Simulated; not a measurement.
Input and output of a zone-centre phonon calculation for Li3Cd (I4/mmm, 4 atoms in the cell).

Method: LDA (PW92), default PAW files made with PBE (plane waves).

```xyz
4
Lattice="-2.1454 2.1454 3.9733 2.1454 -2.1454 3.9733 2.1454 2.1454 -3.9733" Properties=species:S:1:pos:R:3 pbc="T T T"
Li     0.0000     2.1454     1.9866
Li     2.1454     0.0000     1.9866
Li     0.0000     0.0000     3.9733
Cd     0.0000     0.0000     0.0000
```

Reference input (self-consistent single point, DFT, LDA (PW92), plane waves, default PAW files made with PBE): basis.ecutwfc = 420 eV; kpoints.mp_grid.grid = 11 11 11; hamiltonian.xc = lda; hamiltonian.pseudopotentials = {kind: paw} (the program's default PAW files); scf.occupations.method = fermi_dirac; scf.occupations.width = 0.1 eV. This run's input differs from it in these lines:

Input:
```diff
@@ -11,3 +11,3 @@
 basis:
-  ecutwfc: 420.0
+  ecutwfc: 250.0
 kpoints:
@@ -19,6 +19,4 @@
   occupations: { method: fermi_dirac, width: 0.1 }
-output:
-  forces: true
-  eigenvalues: true
-  stress: true
+phonons:
+  method: dfpt
```

Output (repeated stretches shortened):

```
SCF iter   1: F=—  HF=-8722.006022 eV  |F-HF|=—  |Δ(HF+E_count)|=         —  Δρ=2.57e-2  dr2=2.10e-1  ethr=1.77e-3  ⟨swp⟩=3.9  Hψ=16075  notcnv=0
all-band conjugate gradients solve this SCF's bands
preconditioner: auto → Kerker (q_TF=auto, 2.338 Å⁻¹)
SCF iter   2: F=—  HF=-8721.879977 eV  |F-HF|=—  |Δ(HF+E_count)|=   1.26e-1  Δρ=6.50e-3  dr2=1.13e-2  ethr=7.23e-4  ⟨swp⟩=2.0  Hψ=9714  notcnv=0
   [... lines left out ...]
SCF iter   7: F=—  HF=-8721.871371 eV  |F-HF|=—  |Δ(HF+E_count)|=   1.19e-6  Δρ=4.05e-6  dr2=2.34e-8  ethr=3.16e-9  ⟨swp⟩=2.0  Hψ=5721  notcnv=0
SCF iter   8: F=—  HF=-8721.871371 eV  |F-HF|=—  |Δ(HF+E_count)|=   6.13e-9  Δρ=1.07e-6  dr2=1.79e-9  ethr=8.06e-11  ⟨swp⟩=2.0  Hψ=4566  notcnv=0
SCF iter   9: F=—  HF=-8721.871371 eV  |F-HF|=—  |Δ(HF+E_count)|=  5.29e-10  Δρ=2.39e-7  dr2=7.01e-11  ethr=6.18e-12  ⟨swp⟩=2.0  Hψ=4621  notcnv=0
SCF iter  10: F=-8721.871371 eV  HF=-8721.871371 eV  |F-HF|=0.00e0  |Δ(HF+E_count)|=  1.64e-11  Δρ=5.28e-8  dr2=2.37e-12  ethr=1.00e-12  ⟨swp⟩=4.6  Hψ=13391  notcnv=0
SCF 1 converged in 10 iterations: F = -8721.871371 eV  dr2 = 2.37e-12
DFPT response loops at Γ: preconditioner auto → Kerker (q_TF=auto, 2.338 Å⁻¹) (partly filled bands, converged f_vac=0.000) …
Free energy (F): -8721.871371 eV
Internal energy: -8721.819632 eV  (E = F + TS)
E sigma→0 (E₀):  -8721.845501 eV
Entropy (-TS):   -0.051739 eV (-12.935 meV/atom)
Fermi energy:    5.042008 eV
--- Phonons (Γ-DFPT): 6 representative perturbations + reference, on 216 of 1331 k-points (Σ response iterations 20) ---
  k mesh reduced under 4 symmetry operations, with k and −k counted as one. Each operation leaves every solved displacement unchanged or reverses it
  ASR residual: 2.887e-5 → 0.000e0 eV/Å²; symmetrization residual: 9.758e-7 eV/Å²
  ASR residual per site (eV/Å²): 8.74e-6 8.74e-6 1.20e-5 2.89e-5
  Γ frequencies (cm⁻¹): 0.00 0.00 0.00 154.84 175.98 175.98 265.39 301.14 301.14 322.29 322.29 345.40
  non-analytic LO–TO correction: not included (Born effective charges unavailable; polar crystals: no LO–TO splitting at Γ)
```

The run converged in 10 iterations. 

Summary of the result:
```
Property                                                                                                 Value
--------------------------------------------------------  ----------------------------------------------------
Free energy E − TS (on the zero of these files)                                                  -8721.8714 eV
Fermi level (on the code's own zero)                                                                   5.04 eV
Zone-centre frequencies (cm⁻¹; negative means imaginary)  0, 0, 0, 155, 176, 176, 265, 301, 301, 322, 322, 345
```

The starting cell comes from a database of computed structures (which also holds hypothetical and non-ambient phases and stackings), without a prior relaxation at this level. Its lattice was rescaled by up to half a per cent. The cutoff lies below the one recommended for these files.

Cost on one core of a shared machine: roughly 2 min.
